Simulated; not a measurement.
zinc blende ZnS, (111) cell, strained to BeSe (held in plane at the lattice of BeSe): strain -4.88 and -4.88 % in plane, +3.11 % along the normal after relaxing.

```xyz
6
Lattice="3.6614 0.0000 0.0000 -1.8307 3.1709 0.0000 0.0000 0.0000 9.7219" Properties=species:S:1:pos:R:3 pbc="T T T"
Zn     0.0000     0.0000     0.0491
S      0.0000     0.0000     2.3813
Zn     0.0000     2.1139     3.2898
S      0.0000     2.1139     5.6220
Zn     1.8307     1.0570     6.5304
S      1.8307     1.0570     8.8626
```

Levels used, each named beside its values: PBE (plane waves to 420 eV, PAW); HSE06 (plane waves to 420 eV, PAW); HSE06 with spin-orbit coupling (plane waves to 420 eV, PAW). Geometries and values that name no level are of the first. Values not marked SOC have no spin–orbit coupling; PBE gaps are too small against experiment. Fermi–Dirac width 0.01 eV. HSE06 ran on meshes of its own (6×6×2); its edges and gaps are taken over the mesh and over extra points off it, mostly where PBE has its edges.

All levels ran on one geometry.

```
level       mesh  gap (eV)  valence edge over the mean potential (eV)  conduction edge (eV)
---------  -----  --------  -----------------------------------------  --------------------
HSE06      6×6×2      3.17                                       2.32                  5.49
HSE06+SOC  6×6×2      3.14                                       2.35                  5.49
```
